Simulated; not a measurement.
Start from InAs in the zinc blende structure (space group F-43m, No. 216; a = 6.186 Å). Axes: x, y, z lie along the cube axes.

Structures relaxed with PBE (PAW; 420 eV plane waves; spin-orbit coupling left out).

Base:

Simulated powder pattern, Cu Kα, λ = 1.54184 Å (kinematic, ideal powder, no thermal factors, no anomalous dispersion; the 10 strongest lines at most, above 2 %, up to 2θ = 90°):

| 2θ (°) | I/Imax (%) | hkl |
|---|---|---|
| 24.93 | 100 | (111) |
| 28.86 | 4.1 | (200) |
| 41.28 | 75 | (220) |
| 48.83 | 47 | (311) |
| 59.80 | 12 | (400) |
| 65.80 | 19 | (331) |
| 75.25 | 24 | (422) |
| 80.71 | 14 | (511) |
| 89.65 | 8.0 | (440) |

After one change:

Simulated powder pattern, Cu Kα, λ = 1.54184 Å (kinematic, ideal powder, no thermal factors, no anomalous dispersion; the 10 strongest lines at most, above 2 %, up to 2θ = 90°):

```tsv
2θ (°)	I/Imax (%)
24.74	33
25.19	100
41.25	51
41.82	49
48.70	17
49.20	30
49.45	16
60.20	16
66.72	12
75.98	16
```

Q: Which of these changes matches the shifts?
(A) biaxial strain −2.50 %, plane normal [111], relaxed out of plane
(B) biaxial strain +1.25 %, plane normal [111], relaxed out of plane
(C) biaxial strain +0.83 %, plane normal [111], relaxed out of plane
(D) biaxial strain −1.25 %, plane normal [111], relaxed out of plane

A: D, biaxial strain −1.25 %, plane normal [111], relaxed out of plane. Its volume per atom is 29.07 Å³ against 29.59 Å³, and its space group is R3m (No. 160).

Stability against distortions was not tested. All final runs are without spin polarisation.
